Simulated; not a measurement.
Effect of ↑↓ start, q = (0, 0, 1/2), 10 atoms on BiFeO3

The reference is BiFeO3 (space group R3m, No. 160; a = 5.633 Å, c = 7.174 Å (hexagonal axes); ferromagnetic; a five-atom cell from a computed database, without the octahedral tilts of the known R3c phase).

Perturbation: the moments start antiparallel in the pattern ↑↓ in a 10-atom cell (cell doubled with q = (0, 0, 1/2) in the reciprocal basis of the base's primitive rhombohedral cell, not of the hexagonal axes), and the cell is relaxed again.

Calculations: PBEsol+U (U_eff on d states: Fe 5.30 eV), PAW, 420 eV (without spin-orbit coupling). k-mesh 8×8×5 (Γ-centred); smearing 0.05 eV (Fermi–Dirac), for the changed cell.

```json
[
 {"quantity": "volume per atom", "base": "13.14 Å³", "changed": "13.07 Å³", "shift": "-0.07 Å³"},
 {"quantity": "space group (of the atoms, moments ignored)", "base": "R3m (No. 160)", "changed": "Cm (No. 8)", "shift": "–"},
 {"quantity": "energy relative to the base (σ→0)", "base": "0 meV/atom", "changed": "-21 meV/atom", "shift": "-21 meV/atom"},
 {"quantity": "band gap (an upper bound: an edge found on the path is not a true extremum; the base alone)", "base": "1.32 eV", "changed": "1.54 eV", "shift": "+0.229 eV"},
 {"quantity": "magnetic state", "base": "ferromagnetic", "changed": "antiferromagnetic (moments cancel)", "shift": "–"},
 {"quantity": "largest site moment", "base": "3.92 μB", "changed": "3.87 μB", "shift": "-0.05 μB"}
]
```

The magnetic state is the one reached from the starting moments; the real material's order can differ, and small cells can't hold many antiferromagnetic ones. With Bi present, leaving out spin-orbit coupling can change the band edges. Whether these cells are dynamically stable was not tested. A gap here joins edges of opposite spin (a spin-flip gap). The U values are a database's picks, fitted on other projectors than the ortho-atomic ones used here.
